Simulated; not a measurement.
Band offset of LiBr/NaCl (110) on BaO by the potential line-up, from a (110) superlattice of 7 layers of LiBr and 7 of NaCl (both in the rock salt type), in-plane lattice that of BaO; the cell holds Li7Br7Na7Cl7. Offsets are the edge of NaCl less that of LiBr.

Methods: PBE (plane waves to 420 eV, PAW); HSE06 (plane waves to 420 eV, PAW). Geometries and values that name no level are of the first. Scalar-relativistic, without spin–orbit coupling; PBE gaps are too small against experiment. Its k-point mesh 6×4×1, Fermi–Dirac width 0.01 eV. HSE06 ran on meshes of its own (5×4×5); its edges and gaps are taken over the mesh and over extra points off it, mostly where PBE has its edges.

```
quantity (eV)                                          LiBr    NaCl
---------------------------------------------------  ------  ------
valence edge over the bulk's mean potential (HSE06)  -0.195  -1.911
conduction edge over the same (HSE06)                 5.810   4.481
```

In the superlattice the mean electrostatic potential energy in NaCl lies +0.466 eV against that in LiBr (PBE).

Q: Work out the offsets and the type of alignment.

A: Valence: -1.911 − (-0.195) + (+0.466) = -1.25 eV. Conduction: 4.481 − (5.810) + (+0.466) = -0.86 eV. The junction is type II (staggered).
